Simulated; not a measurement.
## A computed series for RbMnF3: response to strain

Start from RbMnF$_{3}$ in the cubic perovskite structure (space group Pm-3m, No. 221; a = 4.223 Å; ferromagnetic). Axes: x, y, z lie along the cube axes.

Strains are applied to the cell and any free atomic positions relax; under biaxial strain the out-of-plane vector relaxes too; under stress the whole cell relaxes.

Computed with DFT with PBEsol, PAW potentials and a 420 eV plane-wave cutoff, spin-orbit coupling left out.

Notes on the quantities. pressure: mean of the normal stresses, compression positive.

```tsv
variant	band gap	gap character	smallest direct gap	pressure	electron mass
base	1.37 eV	–	2.03 eV	0.00 GPa	0.46 mₑ (at Γ)
biaxial strain +0.51 %, plane normal [001], relaxed out of plane	1.34 eV	indirect, A → Γ	2.02 eV	-0.42 GPa	0.46 mₑ (at Γ)
biaxial strain −0.55 %, plane normal [110], relaxed out of plane	1.34 eV	indirect, T → Γ	1.99 eV	0.42 GPa	0.46 mₑ (at Γ)
tensor shear ε_xy = +1.86 %	1.37 eV	indirect, T → Γ	…	0.0 GPa	0.46 mₑ (at Γ)
uniaxial stress, 5 GPa tension along x	1.03 eV	indirect, M → Γ	1.81 eV	–	…
```

### Question
What belongs in the blanks?

### Answer

- tensor shear ε_xy = +1.86 %, smallest direct gap: 2.00 eV
- uniaxial stress, 5 GPa tension along x, electron mass: 0.49 mₑ along x, 0.45 mₑ across (at Γ)

Effective masses come from finite differences of ±0.01 Å⁻¹. Beyond what the load breaks, stability against distortions was not tested. No Hubbard U is applied and the magnetic state is the run's own (RbMnF3 ferromagnetic); other magnetic orders, which need larger cells, were not tried and can change the gap. Many cubic perovskites are stable only at high temperature; tilts and polar distortions were not tested. Labels are those of the standard path for the cell's own space group.
